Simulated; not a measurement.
The parent structure is BaTiO3 (space group R3m, No. 160; a = 5.727 Å, c = 7.071 Å (hexagonal axes)). Axes: x lies along a and z along c of the hexagonal cell.

Computed with PBE (PAW, no SOC), earlier PAW set.

Strains are applied to the cell and any free atomic positions relax; under biaxial strain the out-of-plane vector relaxes too.

One change was made to it. Results:

The energy goes up by 4.3 meV/atom; the pressure (mean of the normal stresses, compression positive) goes from zero to -2.88 GPa.

What was done to the base?
A. isotropic strain +1.13 %
B. biaxial strain −0.66 %, plane normal [001], relaxed out of plane
C. uniaxial strain ε_xx = +5.80 %

A, isotropic strain +1.13 %. For comparison, the energy relative to the base in the other runs: uniaxial strain ε_xx = +5.80 % gives +26 meV/atom; biaxial strain −0.66 %, plane normal [001], relaxed out of plane gives +1.0 meV/atom.

Stability against distortions was not tested. All final runs are without spin polarisation. This is not the structure that BaTiO3 has at room temperature and ambient pressure.
